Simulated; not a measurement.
The structure below was relaxed with PBE (PAW; 420 eV plane waves; no spin-orbit coupling), earlier PAW set.

```yaml
crystal:
  lattice:
    - [-1.77300, 1.77300, 1.77300]
    - [1.77300, -1.77300, 1.77300]
    - [1.77300, 1.77300, -1.77300]
  atoms:
    - { symbol: Hf, position: [0.00000, 0.00000, 0.00000] }
```

Find the space group and the Wyckoff positions.

Space group Im-3m (No. 229); a = b = c = 3.5460 Å, α = β = γ = 90.00°

```tsv
atom	site	symmetry	x	y	z
Hf	2a	m-3m	0.0000	0.0000	0.0000
```

Whether these cells are dynamically stable was not tested. All final runs are without spin polarisation. The cell was made from Nb by this change: Nb → Hf; the result is a model cell. This is not the structure that Hf has at room temperature and ambient pressure.
